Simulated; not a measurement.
Start of a relaxation of Ru-slab on TaN(111), N-ended-slab (a run towards one local minimum of the spacing) (layers strained to one cell):

```
CELL_PARAMETERS angstrom
      5.41023     0.00000     0.00000
     -2.70511     4.68539     0.00000
      0.00000     0.00000    33.76000
ATOMIC_POSITIONS crystal
  N  0.33333 0.33333 0.26659
  N  0.66667 0.00000 0.26659
  N  0.00000 0.66667 0.26659
  Ta 0.33333 0.00000 0.30421
  Ta 0.66667 0.66667 0.30421
  Ta 0.00000 0.33333 0.30421
  N  0.00000 0.00000 0.34183
  N  0.33333 0.66667 0.34183
  N  0.66667 0.33333 0.34183
  Ta 0.33333 0.33333 0.37946
  Ta 0.66667 0.00000 0.37946
  Ta 0.00000 0.66667 0.37946
  N  0.33333 0.00000 0.41708
  N  0.66667 0.66667 0.41708
  N  0.00000 0.33333 0.41708
  Ta 0.00000 0.00000 0.45470
  Ta 0.33333 0.66667 0.45470
  Ta 0.66667 0.33333 0.45470
  N  0.33333 0.33333 0.49233
  N  0.66667 0.00000 0.49233
  N  0.00000 0.66667 0.49233
  Ru 0.00000 0.00000 0.54370
  Ru 0.00000 0.50000 0.54370
  Ru 0.50000 0.00000 0.54370
  Ru 0.50000 0.50000 0.54370
  Ru 0.83333 0.16667 0.60694
  Ru 0.83333 0.66667 0.60694
  Ru 0.33333 0.16667 0.60694
  Ru 0.33333 0.66667 0.60694
  Ru 0.00000 0.00000 0.67018
  Ru 0.00000 0.50000 0.67018
  Ru 0.50000 0.00000 0.67018
  Ru 0.50000 0.50000 0.67018
  Ru 0.83333 0.16667 0.73342
  Ru 0.83333 0.66667 0.73342
  Ru 0.33333 0.16667 0.73342
  Ru 0.33333 0.66667 0.73342
```

Level of theory: PBE+D3(BJ) (plane waves to 420 eV, PAW). Scalar-relativistic, without spin–orbit coupling; the runs are not spin-polarised. Its k-point mesh 7×7×1, Fermi–Dirac width 0.05 eV. A dipole correction is on.

Held fixed: the whole cell; x and y of atoms 30, 31, 32, 33, 34, 35, 36, 37 are held; free forces relaxed under 0.02 eV/Å.

Q: What does it relax into, and how much energy is released?

A: The energy falls by 4.707 eV, and the end has space group P3, which the start had and the run cannot lower; the largest move of an atom within the cell is 0.380 Å (N3).

```
CELL_PARAMETERS angstrom
      5.41023     0.00000     0.00000
     -2.70511     4.68539     0.00000
      0.00000     0.00000    33.76000
ATOMIC_POSITIONS crystal
  N  0.34096 0.34030 0.27778
  N  0.65970 0.00065 0.27778
  N  0.99935 0.65904 0.27778
  Ta 0.32193 0.99882 0.30448
  Ta 0.67688 0.67807 0.30448
  Ta 0.00118 0.32312 0.30448
  N  0.00000 0.00000 0.34181
  N  0.33333 0.66667 0.34601
  N  0.66667 0.33333 0.34609
  Ta 0.31148 0.31091 0.38250
  Ta 0.68909 0.00057 0.38250
  Ta 0.99943 0.68852 0.38250
  N  0.36479 0.00641 0.42023
  N  0.64162 0.63521 0.42023
  N  0.99359 0.35838 0.42023
  Ta 0.00000 0.00000 0.45155
  Ta 0.33333 0.66667 0.46174
  Ta 0.66667 0.33333 0.46559
  N  0.30676 0.31201 0.48735
  N  0.68799 0.99475 0.48735
  N  0.00525 0.69324 0.48735
  Ru 0.00000 0.00000 0.54242
  Ru 0.00020 0.51726 0.54070
  Ru 0.51706 0.99980 0.54070
  Ru 0.48274 0.48294 0.54070
  Ru 0.83317 0.16832 0.60352
  Ru 0.83168 0.66484 0.60352
  Ru 0.33516 0.16683 0.60352
  Ru 0.33333 0.66667 0.60361
  Ru 0.00000 0.00000 0.66668
  Ru 0.00000 0.50000 0.66655
  Ru 0.50000 0.00000 0.66655
  Ru 0.50000 0.50000 0.66655
  Ru 0.83333 0.16667 0.72763
  Ru 0.83333 0.66667 0.72763
  Ru 0.33333 0.16667 0.72763
  Ru 0.33333 0.66667 0.72784
```
